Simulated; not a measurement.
Consider KBr in the rock salt structure (space group Fm-3m, No. 225; a = 6.705 Å). Axes: x, y, z lie along the cube axes.

Method: PBE (PAW, scalar-relativistic without spin-orbit coupling).

Now apply this change: biaxial strain −1.00 %, plane normal [001], relaxed out of plane (Cartesian); in-plane vectors clamped, the third vector and the atoms free.

### Question
Estimate the effect on the ratio −ε⊥/ε∥.

### Answer
The ratio −ε⊥/ε∥ is 0.34.

Stability against distortions was not tested.
